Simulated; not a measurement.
A geometry from early in the relaxation of the (111) surface of germanium, Si on one of 4 atoms under the surface, Cl on every dangling bond (bottom of the slab: built like the top, H on every dangling bond, free).

```
CELL_PARAMETERS angstrom
      8.14587     0.00000     0.00000
     -4.07294     7.05453     0.00000
      0.00000     0.00000    31.00000
ATOMIC_POSITIONS crystal
  Ge 0.50000 0.00000 0.31519
  Ge 0.50000 0.50000 0.31519
  Ge 0.00000 0.00000 0.31519
  Ge 0.00000 0.50000 0.31519
  Ge 0.16667 0.83333 0.34201
  Ge 0.16667 0.33333 0.34201
  Ge 0.66667 0.83333 0.34201
  Ge 0.66667 0.33333 0.34201
  Ge 0.66667 0.83333 0.42247
  Ge 0.66667 0.33333 0.42247
  Ge 0.16667 0.83333 0.42247
  Ge 0.16667 0.33333 0.42247
  Ge 0.33333 0.66667 0.44929
  Ge 0.33333 0.16667 0.44929
  Ge 0.83333 0.66667 0.44929
  Ge 0.83333 0.16667 0.44929
  Ge 0.83333 0.66667 0.52974
  Ge 0.83333 0.16667 0.52974
  Ge 0.33333 0.66667 0.52974
  Ge 0.33333 0.16667 0.52974
  Ge 0.50000 0.50000 0.55656
  Ge 0.50000 0.00000 0.55656
  Ge 0.00000 0.50000 0.55656
  Ge 0.00000 0.00000 0.55656
  Si 0.00000 0.50000 0.63702
  Ge 0.00000 0.00000 0.63702
  Ge 0.50000 0.50000 0.63702
  Ge 0.50000 0.00000 0.63702
  Ge 0.66667 0.33333 0.66384
  Ge 0.66667 0.83333 0.66384
  Ge 0.16667 0.33333 0.66384
  Ge 0.16667 0.83333 0.66384
  H  0.50000 0.00000 0.26455
  H  0.50000 0.50000 0.26455
  H  0.00000 0.00000 0.26455
  H  0.00000 0.50000 0.26455
  Cl 0.66667 0.33333 0.73545
  Cl 0.66667 0.83333 0.73545
  Cl 0.16667 0.33333 0.73545
  Cl 0.16667 0.83333 0.73545
```

Model: 40-atom slab, 14.6 Å thick at the start with caps and adatoms, 4x4x1 mesh, Fermi-Dirac 0.025 eV, dipole correction, one frame; symmetry of the start imposed; no spin (every dangling bond is capped, so no moments are expected), no spin-orbit, no U.

Problem. Which of the free atoms feel forces over three tenths of the largest in PBE, and what are they? Held atoms (counted from 1): 13, 14, 15, 16, 17, 18, 19, 20.

Solution. 

```
atom  Fx (eV/Å)     Fy     Fz
----  ---------  -----  -----
Cl37       0.00   0.00  -0.62
Cl38       0.00   0.00  -0.62
Cl39       0.00   0.00  -0.62
Cl40       0.00  -0.01  -0.62
Ge23       0.00   0.00   0.43
Ge29       0.32   0.18   0.18
Ge31      -0.32   0.18   0.18
Ge32       0.00  -0.37   0.18
Ge30       0.00   0.00   0.31
Ge26       0.00   0.00   0.28
Ge27       0.00   0.00   0.28
Ge28       0.00   0.00   0.28
Si25       0.00   0.00   0.26
Ge5        0.00   0.00  -0.19
Ge6        0.00   0.00  -0.19
Ge7        0.00   0.00  -0.19
Ge8        0.00   0.00  -0.19
```
